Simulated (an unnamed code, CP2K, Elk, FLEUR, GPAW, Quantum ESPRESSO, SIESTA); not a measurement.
# One structure in several programs: SiC (P6_3mc, 4 atoms in the cell)

Self-consistent single point, at a second geometry (lattice scaled by 0.98). First geometry:

```yaml
crystal:
  lattice:
    - [3.02065, 0.00000, 0.00000]
    - [-1.51032, 2.61596, 0.00000]
    - [0.00000, 0.00000, 4.95847]
  atoms:
    - { symbol: Si, position: [0.33333, 0.66667, 0.49960] }
    - { symbol: Si, position: [0.66667, 0.33333, 0.99960] }
    - { symbol: C, position: [0.33333, 0.66667, 0.87540] }
    - { symbol: C, position: [0.66667, 0.33333, 0.37540] }
```

Shared settings, as the unnamed code writes them: kpoints.mp_grid.grid = 13 13 7; scf.occupations.method = fixed. Potentials and cutoffs stand in the table.

```
code                                                                                                                                model  ΔF from the first geometry (meV/atom)  largest force (eV/Å)  gap on the mesh (eV)           cutoff
----------------  -----------------------------------------------------------------------------------------------------------------------  -------------------------------------  --------------------  --------------------  ---------------
Quantum ESPRESSO                                                                           PBE, GBRV 1.5 ultrasoft (PBE) pseudopotentials                                   92.8                 0.025                 2.174            40 Ry
GPAW                                                                                         PBE, GPAW PAW datasets PBE (gpaw-data 1.0.1)                                  100.9                 0.033                 2.153           950 eV
CP2K                                                              PBE, GPW, DZVP-MOLOPT-SR-GTH basis, GTH-PBE potentials (GTH_POTENTIALS)                                   88.8                 0.034                 2.237      grid 400 Ry
Elk                                                          PBE, all-electron FP-LAPW, Elk's shipped species files, default APW+lo basis                                      –                     –                 2.173         rgkmax 7
SIESTA            GGA PBE, numerical atomic orbitals DZP, PseudoDojo PBE standard norm-conserving potentials (rewritten from UPF to PSML)                                  101.8                 0.077                 2.153      grid 300 Ry
unnamed                                                                                                            PBE, default PAW files                                   93.5                 0.024                 2.167           420 eV
FLEUR                                                                        PBE, all-electron FLAPW (FLEUR), scalar-relativistic valence                                   95.0                     –                 2.173  Kmax 4.6 1/bohr
```

A dash marks a value that a program does not give, or that is left out as unsure.

Gaps are read on the mesh.

The spread over the programs that give each value: ΔF from the first geometry within 13.0 meV/atom; largest force within 0.053 eV/Å; gap on the mesh within 0.084 eV.

CP2K and SIESTA use small atom-centred bases, whose incompleteness enters pressures, forces and empty levels differently from a plane-wave cutoff. Elk and FLEUR treat all electrons, but the usual bases taken here (sphere radii, linearisation, local orbitals, empty states) were not tested for convergence, so the values are no reference for the others. In the pressure, CP2K (by 1.13) and SIESTA (by 2.97) lie more than 1 GPa from the median of the plane-wave programs.

The starting cell comes from a database of computed structures (which also holds hypothetical and non-ambient phases and stackings), without a prior relaxation at this level. Its lattice was rescaled by a random factor within 2.5 % of one. For this run, on top of that: lattice scaled by 0.98.

Left out of this page: ABINIT (with a known weakness of the program).

Keys are those of the unnamed code.
